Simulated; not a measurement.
Base system: SnTe in the rock salt structure (space group Fm-3m, No. 225; a = 6.4093 Å). Axes: x, y, z lie along the cube axes.

Method: PBE, no spin-orbit coupling.

Base values:

```
Item                              Value
-----------------------------  --------
Shortest interatomic distance   3.205 Å
Pressure                       0.00 GPa
```

One thing is altered: biaxial strain −3.00 %, plane normal [001], relaxed out of plane (Cartesian); in-plane vectors clamped, the third vector and the atoms free.

Estimate the effect on the energy relative to the base.

The energy rises by 25 meV/atom.

What happens to the shortest interatomic distance?

The shortest interatomic distance drops by 0.0961 Å to 3.108 Å.

What happens to the pressure?

The pressure (mean of the normal stresses, compression positive) goes from zero to 2.88 GPa.

Whether these cells are dynamically stable was not tested.
